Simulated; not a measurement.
The parent structure is GaN in the zinc blende structure (space group F-43m, No. 216; a = 4.549 Å). Axes: x, y, z lie along the cube axes.

Computed with PBE (plane waves to 420 eV, PAW, without spin-orbit coupling).

Strains are applied to the cell and any free atomic positions relax; under biaxial strain the out-of-plane vector relaxes too.

One change was made to it. Results:

The band gap drops by 0.26 eV (1.54 eV → 1.28 eV); the energy increases by 19 meV/atom; the gap character remains direct at Γ.

Q: Which change produced these results?
(A) uniaxial strain ε_xx = +0.53 %
(B) tensor shear ε_xz = −3.02 %
(C) uniaxial strain ε_xx = +1.91 %
(D) biaxial strain −1.06 %, plane normal [001], relaxed out of plane

A: B, tensor shear ε_xz = −3.02 %. For comparison, the band gap in the other runs: uniaxial strain ε_xx = +1.91 % gives 1.39 eV; uniaxial strain ε_xx = +0.53 % gives 1.50 eV; biaxial strain −1.06 %, plane normal [001], relaxed out of plane gives 1.57 eV.

Whether these cells are dynamically stable was not tested. This is not the structure that GaN has at room temperature and ambient pressure. k-point labels follow each cell's own Brillouin zone.

The program is a quantum-chemistry and plane-wave code.
